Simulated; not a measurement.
Zincblende CdS under in-plane tension (I-4m2), PBEsol with spin-orbit coupling, rigid bands: Condition of this run: biaxial stress xx = yy = -2 GPa (compression positive) (the target of the relaxation). band gap 0.77 eV, N_c = 9.85e17 cm⁻³ and N_v = 9.79e18 cm⁻³ at 300 K, conductivity masses along x (a = (0.00, 3.05, 2.70) Å; b = (3.05, 0.00, 2.70) Å; c = (3.05, 3.05, 0.00) Å) of 0.127 mₑ (electrons) and 0.841 mₑ (holes). Take k_BT = 0.02585 eV.

Find the intrinsic carrier density and the intrinsic Fermi level.

n_i = √(N_c N_v) exp(−E_g/2k_BT) = 3.11e18 × exp(−14.89) = 1.1e12 cm⁻³. The level lies (k_BT/2) ln(N_v/N_c) = 30 meV from mid-gap (positive towards the conduction band). Each 0.1 eV added to the gap lowers n_i by a factor of 6.9.

What built-in voltage has an abrupt junction with N_A = 1e17 and N_D = 1e17 cm⁻³, all dopants ionised?

V_bi = E_g/e − (k_BT/e) ln(N_c N_v/(N_A N_D)) = 0.77 − 0.02585 × 6.87 = 0.59 V. It follows the computed gap one for one.

A film of it is 8 nm thick, with its normal along the direction named. Estimate the confinement energies in an infinite well.

ħ²π²/(2m t²) = 0.376 eV·nm²/(m/mₑ × t²) gives 46.3 meV for electrons and 6.99 meV for holes, so the gap would widen to about 0.82 eV. Finite barriers and nonparabolic bands lower this, and with several valleys or bands the heaviest mass along the normal sets the lowest level, not this average.

PBEsol puts the gap of CdS far too low, so n_i comes out orders of magnitude too high and V_bi too low for the real material. Rigid, parabolic bands with the computed gap; masses take one relaxation time for all states.
